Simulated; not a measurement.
**Stackings of SnSe2 on SnSe2**

Shifts are of the upper layer in fractions of its own cell; each row is held in its registry by symmetry or ends near it. The vacuum step is the top level less the bottom one. Sheets (SnSe2 octahedral (1T)).

Methods: PBE+D3(BJ) (plane waves to 420 eV, PAW); PBE (plane waves to 420 eV, PAW); r2SCAN (plane waves to 500 eV, PAW). Geometries and values that name no level are of the first. Spin–orbit coupling is left out. A dipole correction is on.

```tsv
registry and contact	space group	spacing (Å)	energy over the lowest (meV/Å²)	vacuum step (eV)	PBE gap (eV)
antiparallel, no shift; facing Se atop Se	P-6m2	3.74	9.6	0.00	0.62
antiparallel, shifted by (1/3,2/3); facing atoms over hollows or bridges	P3m1	2.81	0.2	-0.03	0.62
parallel, no shift; facing atoms over hollows or bridges	P-3m1	2.80	0.0	0.00	0.64
parallel, shifted by (1/3,2/3); facing atoms over hollows or bridges	P-3m1	3.05	3.2	0.00	0.48
parallel, shifted by (2/3,1/3); facing Se atop Se	P-3m1	3.68	9.1	0.00	0.70
```
